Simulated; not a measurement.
Rock-salt YAs was calculated with PBE-D3(BJ) (PAW).

Numerical settings: plane-wave cutoff 500 eV, scalar-relativistic PAW data made under PBE.

Computed at the level's own relaxed cell.

Question: Predict the volume per atom and equilibrium lattice constant a.

Answer: 
* **volume per atom**: 23.84 Å³/atom
* **equilibrium lattice constant a**: 5.756 Å

The computed numbers hold no vibrational or temperature effects.
